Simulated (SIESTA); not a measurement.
# How a calculation on ZrO2 (Fm-3m, 3 atoms in the cell) responds to its settings

```
ZrO2
1.0
    0.00000     2.51275     2.51275
    2.51275     0.00000     2.51275
    2.51275     2.51275     0.00000
Zr O
1 2
Direct
  0.00000   0.00000   0.00000
  0.25000   0.25000   0.25000
  0.75000   0.75000   0.75000
```

Base run A: GGA PBE, numerical atomic orbitals DZP, PseudoDojo PBE standard norm-conserving potentials (rewritten from UPF to PSML) (SIESTA), self-consistent single point.

Its settings: XC.functional = GGA; XC.authors = PBE; potentials = PseudoDojo PBE standard; PAO.BasisSize = DZP; PAO.EnergyShift = 0.01 Ry; MeshCutoff = 350 Ry; kgrid.MonkhorstPack = 6 6 6; OccupationFunction = FD; ElectronicTemperature = 10 K; MaxSCFIterations = 150; SCF.Mixer.Method = Pulay; SCF.Mixer.Weight = 0.25; SCF.Mixer.History = 6; SCF.DM.Tolerance = 1.0E-04.

The starting cell comes from a database of computed structures (which also holds hypothetical and non-ambient phases and stackings), without a prior relaxation at this level. Its lattice was rescaled by a random factor within 2.5 % of one. Values carry the incompleteness of an atom-centred basis. In the base run, with a pressure of about 16 GPa the cell is away from its equilibrium volume at this level.

```csv
run,change,pressure (GPa),gap on the mesh (eV)
A,base,16.16,3.203
B,XC.functional: GGA → LDA; XC.authors: PBE → PW92; pseudopotentials: PseudoDojo PBE standard → PseudoDojo LDA standard [LDA PW92],2.36,3.117
C,XC.authors: PBE → PBEsol; pseudopotentials: PseudoDojo PBE standard → PseudoDojo PBEsol standard [GGA PBEsol],8.11,3.141
D,XC.authors: PBE → RPBE [GGA RPBE],20.28,3.253
E,XC.authors: PBE → revPBE [GGA revPBE],19.21,3.242
F,XC.authors: PBE → BLYP [GGA BLYP],25.13,3.243
G,XC.authors: PBE → WC [GGA WC],9.04,3.140
H,XC.functional: GGA → VDW; XC.authors: PBE → LMKLL [VDW LMKLL],30.80,3.276
I,XC.functional: GGA → VDW; XC.authors: PBE → BH [VDW BH],10.04,3.167
```

Run F against A: The pressure goes from 16.16 to 25.13 GPa and the gap on the mesh goes from 3.203 to 3.243 eV.

Run I against A: The pressure goes from 16.16 to 10.04 GPa and the gap on the mesh goes from 3.203 to 3.167 eV.
